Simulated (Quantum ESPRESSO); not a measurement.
A user runs Quantum ESPRESSO on GeSb2Te4 (R3m, 7 atoms in the cell) and asks whether the run is sound. The aim is a self-consistent single point with DFT, PBEsol, plane waves, PSlibrary PAW (PBE) pseudopotentials.

Cell that was meant: a = 14.1180 Å, b = 14.1180 Å, c = 14.1180 Å, α = 17.56°, β = 17.56°, γ = 17.56°.

Part of the input:

```fortran
/
&SYSTEM
    ibrav = 0
    nat = 6
    ntyp = 3
    ecutwfc = 40
    ecutrho = 240
```

Log, with long lists cut:

```
     file Sb.pbe-n-kjpaw_psl.1.0.0.UPF: wavefunction(s)  5S renormalized
   [... lines left out ...]
        k(    1) = (   0.0000000   0.0000000   0.1269876), wk =   0.0625000
        k(    2) = (   0.0000000  -0.9457170   0.2116459), wk =   0.1875000
        k(    3) = (   0.0000000   1.8914340  -0.0423292), wk =   0.1875000
   [... 7 lines left out ...]

     Dense  grid:    94713 G-vectors     FFT dimensions: ( 135, 135, 135)

     Smooth grid:    51645 G-vectors     FFT dimensions: ( 108, 108, 108)

     Initial potential from superposition of free atoms

     starting charge      31.9974, renormalised to      32.0000
     Self-consistent Calculation

     iteration #  1     ecut=    40.00 Ry     beta= 0.70

     Threshold (ethr) on eigenvalues was too large:
     Diagonalizing with lowered threshold

     total energy              =   -1915.65904856 Ry
     estimated scf accuracy    <       0.06759923 Ry

     iteration #  2     ecut=    40.00 Ry     beta= 0.70

     total energy              =   -1915.43933561 Ry
     estimated scf accuracy    <       2.91928605 Ry

     iteration #  3     ecut=    40.00 Ry     beta= 0.70

     total energy              =   -1915.67724687 Ry
     estimated scf accuracy    <       0.13375105 Ry

   [... 11 blocks of this kind left out ...]

     iteration # 15     ecut=    40.00 Ry     beta= 0.70

     total energy              =   -1915.69343922 Ry
     estimated scf accuracy    <          1.1E-09 Ry

     iteration # 16     ecut=    40.00 Ry     beta= 0.70
     End of self-consistent calculation

     the Fermi energy is     4.4515 ev

!    total energy              =   -1915.69343922 Ry
     estimated scf accuracy    <          4.1E-11 Ry
     smearing contrib. (-TS)   =      -0.00252831 Ry
     internal energy E=F+TS    =   -1915.69091090 Ry

     convergence has been achieved in  16 iterations

     Forces acting on atoms (cartesian axes, Ry/au):

     atom    1 type  1   force =     0.00000000    0.00000000   -0.00223337
     atom    2 type  2   force =     0.00000000    0.00000000    0.01484824
     atom    3 type  2   force =     0.00000000    0.00000000    0.01257774
     atom    4 type  3   force =     0.00000000    0.00000000    0.00293055
   [... lines left out ...]

     Total force =     0.029705     Total SCF correction =     0.000014

          total   stress  (Ry/bohr**3)                   (kbar)     P=      -35.67
  -0.00027319   0.00000000  -0.00000000          -40.19        0.00       -0.00
  -0.00000000  -0.00027319   0.00000000           -0.00      -40.19        0.00
  -0.00000000   0.00000000  -0.00018100           -0.00        0.00      -26.63

   JOB DONE.
```

Task: Can these results be used? Check the input.

Result: The run is not sound. The fault is an atom count that does not match the list of atoms. The program trusts the stated count: too many runs off the end of the list, too few drops the atoms left over, here with only a warning that the line was ignored. To fix it, make the count match the list. The run converged in 16 iterations without an error; against the sound input the pressure goes from -2.43 to -3.57 GPa, the largest force goes from 0.247 to 0.538 eV/Å and no clean gap remains on the mesh (levels overlap or are partly filled), against 0.46 eV before. The full log also holds: “Warning: card TE    0.2897170000    0.2897170000    0.2897170000 ignored”.

The sound input it was made from differs as follows (other fixes are possible):
```diff
-    nat = 6
+    nat = 7
```

With that input, the run converged in 18 iterations: free energy E − TS -30921.8344 eV; top of the valence band (on the code's own zero) 5.69 eV; gap on the k-point mesh 0.46 eV; pressure -2.43 GPa; largest force (vector length) 0.247 eV/Å (DFT, PBEsol, plane waves, PSlibrary PAW (PBE) pseudopotentials).

On the sound input: the starting cell comes from a database of computed structures (which also holds hypothetical and non-ambient phases and stackings), without a prior relaxation at this level. Spin-orbit coupling is off. The shifted mesh does not hold Γ, so a gap read on it misses any band edge there.
